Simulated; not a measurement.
For Si (Cmcm, No. 63, 12 atoms in the cell; start mp-1095269; another form than the element's usual one), PBEsol (plane waves, PAW) gives:

| Property | Result |
|---|---|
| cohesive energy | 4.85 eV/atom |
| band gap | 0.40 eV |

Task: What does r²SCAN+rVV10 (PAW) give for the same quantities?

Result: 
- cohesive energy: 4.70 eV/atom (drops by 0.15 eV/atom)
- band gap: 0.66 eV (goes up)

Changes are worked out from the printed values.

Unless a cell is named, each level is at its own relaxed cell (PBEsol 21.56, r²SCAN+rVV10 21.58 Å³/atom).

Density-functional gaps are differences of (generalised) Kohn–Sham levels, here read on a 10×10×4 k-mesh, so the true gap of each level can be smaller.

Caveats: the relaxation could not lower the start's symmetry, so the cell can be a saddle point above a distorted one (PBEsol, r²SCAN+rVV10). The program's density-functional and Hartree–Fock values are scalar-relativistic unless marked +SOC, with PAW data made under PBE.

A start named mp-… is a Materials Project structure, which need not be a measured phase.
